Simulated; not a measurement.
## (Si,Ge)3N4 alloys, spinel nitride start, 28-atom cells

Cells and atoms relaxed. Order is of the mixed sites (0 random, negative unlike neighbours favoured); cells of high symmetry are ordered arrangements. Sheared cells and those that changed their type are left out. Enthalpies are against end members in the spinel nitride type. The spinel nitride type need not be the stable form of every end member, so that mixing against the stable forms can cost more.

Calculation: PBE (plane waves to 420 eV, PAW). No spin–orbit coupling; PBE gaps are too small against experiment.

```tsv
site fractions	space group	order in the first shell	volume (Å³/atom)	mixing enthalpy (meV a site of the first mixed sublattice)	PBE gap (eV)
(1) Si 0.500, Ge 0.500	Pm	0.00	9.32	68	2.20
(2) Si 0.500, Ge 0.500	Imm2	-0.33	9.32	83	2.11
(3) Si 0.500, Ge 0.500	Pmma	+0.33	9.33	181	1.75
(4) Si 0.833, Ge 0.167	Pm	+0.10	8.72	18	2.77
```
